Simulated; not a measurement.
Related cells compared by their work function (top / bottom face where they differ).

Cell A: a slab of Zr (hcp, P6₃/mmc) cut along (0001), 45 atoms, hexagonal cell of 9.69 Å (81.3 Å²), symmetry P-6m2 within 0.02 Å, 10.2 Å thick under 16 Å of vacuum, in-plane vectors held at the crystal's; planes from bottom to top: Zr9 × 5; all atoms within 0.5 Å of the crystal's sites, so no reconstruction; spin state with PBE: run without spin, k-point mesh 5×5×1.
```
CELL_PARAMETERS angstrom
      9.69183     0.00000     0.00000
      4.84591     8.39337     0.00000
      0.00000     0.00000    26.32820
ATOMIC_POSITIONS crystal
  Zr 0.00000 0.00000 0.30714
  Zr 0.33333 0.00000 0.30714
  Zr 0.66667 0.00000 0.30714
  Zr 0.00000 0.33333 0.30714
  Zr 0.33333 0.33333 0.30714
  Zr 0.66667 0.33333 0.30714
  Zr 0.00000 0.66667 0.30714
  Zr 0.33333 0.66667 0.30714
  Zr 0.66667 0.66667 0.30714
  Zr 0.88889 0.22222 0.39976
  Zr 0.22222 0.22222 0.39976
  Zr 0.55556 0.22222 0.39976
  Zr 0.88889 0.55556 0.39976
  Zr 0.22222 0.55556 0.39976
  Zr 0.55556 0.55556 0.39976
  Zr 0.88889 0.88889 0.39976
  Zr 0.22222 0.88889 0.39976
  Zr 0.55556 0.88889 0.39976
  Zr 0.00000 0.00000 0.50000
  Zr 0.33333 0.00000 0.50000
  Zr 0.66667 0.00000 0.50000
  Zr 0.00000 0.33333 0.50000
  Zr 0.33333 0.33333 0.50000
  Zr 0.66667 0.33333 0.50000
  Zr 0.00000 0.66667 0.50000
  Zr 0.33333 0.66667 0.50000
  Zr 0.66667 0.66667 0.50000
  Zr 0.88889 0.22222 0.60024
  Zr 0.22222 0.22222 0.60024
  Zr 0.55556 0.22222 0.60024
  Zr 0.88889 0.55556 0.60024
  Zr 0.22222 0.55556 0.60024
  Zr 0.55556 0.55556 0.60024
  Zr 0.88889 0.88889 0.60024
  Zr 0.22222 0.88889 0.60024
  Zr 0.55556 0.88889 0.60024
  Zr 0.00000 0.00000 0.69286
  Zr 0.33333 0.00000 0.69286
  Zr 0.66667 0.00000 0.69286
  Zr 0.00000 0.33333 0.69286
  Zr 0.33333 0.33333 0.69286
  Zr 0.66667 0.33333 0.69286
  Zr 0.00000 0.66667 0.69286
  Zr 0.33333 0.66667 0.69286
  Zr 0.66667 0.66667 0.69286
```

Cell B: a slab of Zr (hcp, P6₃/mmc) cut along (0001), 48 atoms, hexagonal cell of 9.69 Å (81.3 Å²), symmetry Cm within 0.02 Å, 10.3 Å thick under 16 Å of vacuum, in-plane vectors held at the crystal's; planes from bottom to top: Zr9 × 4 | O3 | Zr9; added, foreign or displaced atoms, within the planes: three times O bound to 6 Zr at 2.24–2.29 Å; spin state with PBE: run without spin, k-point mesh 5×5×1.
```yaml
crystal:
  lattice:
    - [9.69183, 0.00000, 0.00000]
    - [4.84591, 8.39337, 0.00000]
    - [0.00000, 0.00000, 26.32820]
  atoms:
    - { symbol: Zr, position: [0.00120, 0.00120, 0.30693] }
    - { symbol: Zr, position: [0.33411, 0.00078, 0.30706] }
    - { symbol: Zr, position: [0.66693, 0.00027, 0.30584] }
    - { symbol: Zr, position: [0.00078, 0.33411, 0.30706] }
    - { symbol: Zr, position: [0.33360, 0.33360, 0.30584] }
    - { symbol: Zr, position: [0.66787, 0.33453, 0.30693] }
    - { symbol: Zr, position: [0.00027, 0.66693, 0.30584] }
    - { symbol: Zr, position: [0.33453, 0.66787, 0.30693] }
    - { symbol: Zr, position: [0.66745, 0.66745, 0.30706] }
    - { symbol: Zr, position: [0.89037, 0.22371, 0.39983] }
    - { symbol: Zr, position: [0.22385, 0.22385, 0.39953] }
    - { symbol: Zr, position: [0.55646, 0.22313, 0.39829] }
    - { symbol: Zr, position: [0.89052, 0.55719, 0.39953] }
    - { symbol: Zr, position: [0.22313, 0.55646, 0.39829] }
    - { symbol: Zr, position: [0.55704, 0.55704, 0.39983] }
    - { symbol: Zr, position: [0.88980, 0.88980, 0.39829] }
    - { symbol: Zr, position: [0.22371, 0.89037, 0.39983] }
    - { symbol: Zr, position: [0.55719, 0.89052, 0.39953] }
    - { symbol: Zr, position: [0.99847, 0.99847, 0.49969] }
    - { symbol: Zr, position: [0.33315, 0.99982, 0.50118] }
    - { symbol: Zr, position: [0.66609, 0.99942, 0.49828] }
    - { symbol: Zr, position: [0.99982, 0.33315, 0.50118] }
    - { symbol: Zr, position: [0.33276, 0.33276, 0.49828] }
    - { symbol: Zr, position: [0.66514, 0.33181, 0.49969] }
    - { symbol: Zr, position: [0.99942, 0.66609, 0.49828] }
    - { symbol: Zr, position: [0.33181, 0.66514, 0.49969] }
    - { symbol: Zr, position: [0.66649, 0.66649, 0.50118] }
    - { symbol: Zr, position: [0.88990, 0.22323, 0.59988] }
    - { symbol: Zr, position: [0.22342, 0.22342, 0.59981] }
    - { symbol: Zr, position: [0.55632, 0.22299, 0.59807] }
    - { symbol: Zr, position: [0.89009, 0.55676, 0.59981] }
    - { symbol: Zr, position: [0.22299, 0.55632, 0.59807] }
    - { symbol: Zr, position: [0.55656, 0.55656, 0.59988] }
    - { symbol: Zr, position: [0.88966, 0.88966, 0.59807] }
    - { symbol: Zr, position: [0.22323, 0.88990, 0.59988] }
    - { symbol: Zr, position: [0.55676, 0.89009, 0.59981] }
    - { symbol: Zr, position: [0.99819, 0.99819, 0.69540] }
    - { symbol: Zr, position: [0.32895, 0.99562, 0.69691] }
    - { symbol: Zr, position: [0.66541, 0.99875, 0.69323] }
    - { symbol: Zr, position: [0.99562, 0.32895, 0.69691] }
    - { symbol: Zr, position: [0.33208, 0.33208, 0.69323] }
    - { symbol: Zr, position: [0.66485, 0.33152, 0.69540] }
    - { symbol: Zr, position: [0.99875, 0.66541, 0.69323] }
    - { symbol: Zr, position: [0.33152, 0.66485, 0.69540] }
    - { symbol: Zr, position: [0.66229, 0.66229, 0.69691] }
    - { symbol: O, position: [0.11160, 0.11160, 0.64718] }
    - { symbol: O, position: [0.44493, 0.77826, 0.64718] }
    - { symbol: O, position: [0.77826, 0.44493, 0.64718] }
```

Computed with an electronic-structure code (plane waves, PAW), the program's default PAW set, cutoff 420 eV, 500 eV for r2SCAN. The structures are at rest with PBE, within the held lattices; other levels are single points on them. Neutral cells; Fermi-Dirac smearing of at most 0.10 eV in the solids, energies taken to zero width. The lattices are those relaxed with PBE, so at other levels the solids can be strained, which adds to the spread. Larger cells are relaxed from a start prepared with the learned potential CHGNet, on a coarser mesh till forces fall under 0.03 eV/Å, which some starts already meet. Cells are local rest points, mostly with their start's symmetry. Values are for these cell sizes. Spin-orbit coupling is left out. A dispersion term ran beside these levels; it doesn't touch the electrons. Vacuum level less Fermi level; the slabs are metallic.

**Question.** Predict the work function (top / bottom face where they differ) (eV) of each cell with r2SCAN.

**Answer.** 
```csv
cell,r2SCAN
A,4.28
B,4.39 / 4.27
```

With r2SCAN the top face's value of B exceeds that of A by 0.11 eV.

**Question.** How do the other levels compare?

**Answer.** 
```json
[
 {"system": "A", "PBE": "4.19"},
 {"system": "B", "PBE": "4.30 / 4.18"}
]
```

With PBE the top face's value of B exceeds that of A by 0.11 eV.

The program is a code for electronic structure.
